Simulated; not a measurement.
A set of cells, compared by their band gap.

Cell A: BP (P4₂/mnm), 8 atoms in the cell; this is a structure built by hand that this text hasn't matched to a measured one, k-point mesh 10×6×6 on the run's own vectors.
```yaml
crystal:
  lattice:
    - [0.00000, 0.00000, 3.20557]
    - [5.56830, 0.00000, 0.00000]
    - [0.00000, 5.56830, 0.00000]
  atoms:
    - { symbol: B, position: [0.00000, 0.17830, 0.17830] }
    - { symbol: B, position: [0.00000, 0.82170, 0.82170] }
    - { symbol: P, position: [0.00000, 0.81938, 0.18062] }
    - { symbol: P, position: [0.00000, 0.18062, 0.81938] }
    - { symbol: P, position: [0.50000, 0.68062, 0.68062] }
    - { symbol: P, position: [0.50000, 0.31938, 0.31938] }
    - { symbol: B, position: [0.50000, 0.32170, 0.67830] }
    - { symbol: B, position: [0.50000, 0.67830, 0.32170] }
```

Cell B: BP (Pm-3n), 12 atoms in the cell; this is a structure built by hand that this text hasn't matched to a measured one, k-point mesh 6×6×6 on the run's own vectors.
```xyz
12
Lattice="5.5932 0.0000 0.0000 0.0000 5.5932 0.0000 0.0000 0.0000 5.5932" Properties=species:S:1:pos:R:3 pbc="T T T"
B      1.3983     0.0000     2.7966
B      4.1949     0.0000     2.7966
B      2.7966     1.3983     0.0000
B      2.7966     4.1949     0.0000
B      0.0000     2.7966     1.3983
B      0.0000     2.7966     4.1949
P      0.0000     1.3983     2.7966
P      0.0000     4.1949     2.7966
P      1.3983     2.7966     0.0000
P      4.1949     2.7966     0.0000
P      2.7966     0.0000     4.1949
P      2.7966     0.0000     1.3983
```

All numbers come from an electronic-structure code, plane waves with PAW, the program's default PAW set, cutoff 420 eV, 500 eV for r2SCAN. The structures are at rest with PBE; other levels are single points on them. Neutral cells; Fermi-Dirac smearing of at most 0.05 eV in the solids, energies taken to zero width. The lattices are those relaxed with PBE, so at other levels the solids can be strained, which adds to the spread. The structures are the rest points that the relaxations reached, not proven lowest. A dispersion term ran beside these levels; it doesn't touch the electrons. Gaps are highest filled to lowest empty Kohn-Sham level on the run's k-point mesh, states of defects and surfaces included; edges off the mesh make the true gap smaller, and under 0.08 eV counts as none.

**Question.** Give the band gap (eV) at the level r2SCAN, cell by cell.

**Answer.** 
```
system           r2SCAN
------  ---------------
A       0.58 (indirect)
B       0.70 (indirect)
```

With r2SCAN the value of B exceeds that of A by 0.12 eV.

**Question.** And at the other levels?

**Answer.** 
| system | PBE |
|---|---|
| A | 0.47 (indirect) |
| B | 0.67 (indirect) |

With PBE the value of B exceeds that of A by 0.2 eV.
